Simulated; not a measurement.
Input and output of a self-consistent single point for BaMg₆W (P4/mmm, 8 atoms in the cell) (unnamed code)

Method: LDA (PW92), PAW files made with PBE (plane waves; the unnamed code).

Input:

Unnamed-code input:
```yaml
# BaMg6W
crystal:
  lattice:
    - [6.66290100, 0.00000000, 0.00000000]
    - [0.00000000, 6.66290100, 0.00000000]
    - [0.00000000, 0.00000000, 4.35240100]
  atoms:
    - { symbol: Ba, position_ang: [0.00000000, 0.00000000, 2.17620050] }
    - { symbol: Mg, position_ang: [0.00000000, 3.33145050, 2.17620050] }
    - { symbol: Mg, position_ang: [3.33145050, 0.00000000, 2.17620050] }
    - { symbol: Mg, position_ang: [4.73985451, 1.92304649, 0.00000000] }
    - { symbol: Mg, position_ang: [1.92304649, 4.73985451, 0.00000000] }
    - { symbol: Mg, position_ang: [4.73985451, 4.73985451, 0.00000000] }
    - { symbol: Mg, position_ang: [1.92304649, 1.92304649, 0.00000000] }
    - { symbol: W, position_ang: [3.33145050, 3.33145050, 2.17620050] }
basis:
  ecutwfc: 420.0
kpoints:
  mp_grid: { grid: [3, 3, 5] }
hamiltonian:
  xc: lda
  pseudopotentials: { paw: { folder: ./paw }, kind: paw }
scf:
  occupations: { method: fermi_dirac, width: 0.1 }
output:
  forces: true
  eigenvalues: true
  stress: true
```

The program printed (abridged):

```
WARN dft: RAYON_NUM_THREADS=1 ignored (pool sized by the plan → 1); use --threads N
Pseudopotentials: kind: paw
Pseudopotential: Ba, paw, valence charge 10
Pseudopotential: Mg, paw, valence charge 10
Pseudopotential: W, paw, valence charge 14
Crystal: 8 atoms, lattice volume = 193.222 Å³
Basis set: ecut = 420 eV, 3783 PW (Γ)
Bands: 51, of which v1, the nominal top of the filled ones, is band 42 counted from 1 (41 counted from 0)
Symmetry: 16 space group operations
Space group: P4/mmm (ITA 123), of the structure as read, at distance tolerance 5.8e-5 Å
k-points: 9 of 45
PAW frozen core: Ba, regenerated for the run's functional, and the local potential with it
PAW frozen core: Mg, regenerated for the run's functional, and the local potential with it
PAW frozen core: W, regenerated for the run's functional, and the local potential with it
Initial density: superposition of atomic densities (chi_scale 0.1, normalization cell, long waves kept (reshape's long-wave potential 0.02 eV rms))
Initial wavefunctions: pseudopotential atomic-orbital guess
Eigensolver: davidson
Functional: x = slater, c = lda
SCF iter   1: F=—  HF=-27328.589141 eV  |F-HF|=—  |Δ(HF+E_count)|=         —  Δρ=1.00e-1  dr2=1.11e2  ethr=3.10e-3  ⟨swp⟩=11.8  Hψ=2212  notcnv=0
all-band conjugate gradients solve this SCF's bands
preconditioner: auto → Kerker (q_TF=auto, 2.375 Å⁻¹)
SCF iter   2: F=—  HF=-27317.698037 eV  |F-HF|=—  |Δ(HF+E_count)|=    1.09e1  Δρ=2.32e-2  dr2=2.85e0  ethr=3.10e-3  ⟨swp⟩=5.0  Hψ=1300  notcnv=0
SCF iter   3: F=—  HF=-27317.394680 eV  |F-HF|=—  |Δ(HF+E_count)|=   3.03e-1  Δρ=1.13e-2  dr2=8.01e-1  ethr=3.10e-3  ⟨swp⟩=2.1  Hψ=615  notcnv=0
SCF iter   4: F=—  HF=-27317.243957 eV  |F-HF|=—  |Δ(HF+E_count)|=   1.51e-1  Δρ=6.86e-3  dr2=2.98e-1  ethr=9.54e-4  ⟨swp⟩=3.1  Hψ=649  notcnv=0
SCF iter   5: F=—  HF=-27317.202226 eV  |F-HF|=—  |Δ(HF+E_count)|=   4.17e-2  Δρ=1.72e-3  dr2=1.30e-2  ethr=3.54e-4  ⟨swp⟩=2.0  Hψ=595  notcnv=0
SCF iter   6: F=—  HF=-27317.199682 eV  |F-HF|=—  |Δ(HF+E_count)|=   2.54e-3  Δρ=4.19e-4  dr2=7.91e-4  ethr=1.55e-5  ⟨swp⟩=2.0  Hψ=587  notcnv=0
SCF iter   7: F=—  HF=-27317.199524 eV  |F-HF|=—  |Δ(HF+E_count)|=   1.58e-4  Δρ=1.06e-4  dr2=4.74e-5  ethr=9.41e-7  ⟨swp⟩=2.0  Hψ=544  notcnv=0
SCF iter   8: F=—  HF=-27317.199514 eV  |F-HF|=—  |Δ(HF+E_count)|=   9.99e-6  Δρ=3.30e-5  dr2=3.57e-6  ethr=5.64e-8  ⟨swp⟩=2.0  Hψ=837  notcnv=0
SCF iter   9: F=—  HF=-27317.199513 eV  |F-HF|=—  |Δ(HF+E_count)|=   8.69e-7  Δρ=1.01e-5  dr2=4.01e-7  ethr=4.25e-9  ⟨swp⟩=2.0  Hψ=726  notcnv=0
SCF iter  10: F=-27317.199513 eV  HF=-27317.199513 eV  |F-HF|=4.30e-9  |Δ(HF+E_count)|=   3.20e-8  Δρ=1.60e-6  dr2=9.62e-9  ethr=1.19e-10  ⟨swp⟩=9.2  Hψ=2001  notcnv=0
SCF 1 converged in 10 iterations: F = -27317.199513 eV  dr2 = 9.62e-9
SCF converged after 10 iterations
Free energy (F): -27317.199513 eV
Harris-Foulkes:  -27317.199513 eV  (|F-HF|=4.30e-9)
Internal energy: -27317.005563 eV  (E = F + TS)
E sigma→0 (E₀):  -27317.102538 eV
Entropy (-TS):   -0.193951 eV (-24.244 meV/atom)
Fermi energy:    7.231888 eV
--- Per-component energies (eV) ---
  E_band       = -2354.275877
  E_kinetic    = 997.524326
  E_local      = -11978.735931  (includes V_loc(G=0)·N_el)
  E_nonlocal   = 1255.482636
  E_hartree    = 4204.021814
  E_xc         = -614.620715
  E_vxc        = -557.990291  (∫ρ·V_xc dr)
  E_paw        = -15032.047278  (= ΣΔE_a)
  E_vpaw       = -478.597232  (= ΣTr[D̂ρ^β])
  E_aug_tail   = -0.000645  (compensation charges beyond the density's cutoff)
  E_ewald      = -6150.098415
  E_core_change = 1.468646  (= ΣΔE_core)
  E_smearing   = -0.193951  (= −TS)
  E_closure    = -0.000000  (closes the sum)
  Σ components = -27317.199513   (vs F -27317.199513, Δ=0.00e0)
--- Forces (eV/Å), atoms counted from 1 ---
  atom   1  Ba     0.00000000     0.00000000     0.00000000
  atom   2  Mg    -0.00000000    -0.00000000     0.00000000
  atom   3  Mg     0.00000000    -0.00000000     0.00000000
  atom   4  Mg    -0.05384191     0.05384191     0.00000000
  atom   5  Mg     0.05384191    -0.05384191     0.00000000
  atom   6  Mg    -0.05384191    -0.05384191     0.00000000
  atom   7  Mg     0.05384191     0.05384191     0.00000000
  atom   8  W     -0.00000000    -0.00000000     0.00000000
  max |Σ_I F_I| component: 1.39e-17 eV/Å
--- Stress (GPa, compression-positive) ---
       -2.323007       0.000000       0.000000
        0.000000      -2.323007       0.000000
        0.000000       0.000000      -3.331877
  P = ⅓ Tr σ = -2.6593 GPa (-26.593 kbar)
  The stress holds the Pulay correction. Without it, at fixed plane waves, as pw.x and ABINIT print it: P = -2.6700 GPa
--- Band table (eV; the first three rows and the last of 9) ---
  k-point 0: bands = ["-67.8631", "-67.8631", "-67.3686", "-67.3656", "-67.3656", "-67.3627", "-66.2220", "-35.3470", "-35.3470", "-35.3036", "-35.3035", "-35.2220", "-35.2220", "-34.8434", "-34.8316", "-34.8316", "-34.8163", "-34.8066", "-34.7904", [...]
  k-point 1: bands = ["-67.8631", "-67.8631", "-67.3686", "-67.3656", "-67.3656", "-67.3627", "-66.2220", "-35.3470", "-35.3470", "-35.3037", "-35.3037", "-35.2220", "-35.2220", "-34.8433", "-34.8316", "-34.8316", "-34.8166", "-34.8066", "-34.7904", [...]
  k-point 2: bands = ["-67.8631", "-67.8630", "-67.3686", "-67.3656", "-67.3656", "-67.3627", "-66.2220", "-35.3470", "-35.3470", "-35.3040", "-35.3038", "-35.2220", "-35.2220", "-34.8431", "-34.8316", "-34.8316", "-34.8171", "-34.8066", "-34.7903", [...]
  k-point 8: bands = ["-67.8630", "-67.8630", "-67.3685", "-67.3656", "-67.3656", "-67.3628", "-66.2220", "-35.3471", "-35.3469", "-35.3039", "-35.3039", "-35.2221", "-35.2219", "-34.8426", "-34.8312", "-34.8312", "-34.8164", "-34.8072", "-34.7907", [...]
```

The run converged in 10 iterations.

The starting cell comes from a database of computed structures (which also holds hypothetical and non-ambient phases and stackings), without a prior relaxation at this level. Its lattice was rescaled by a random factor within 2.5 % of one. Spin-orbit coupling is off. Spin polarisation is off. The unnamed code's pressure includes its estimate of the finite-basis (Pulay) stress.
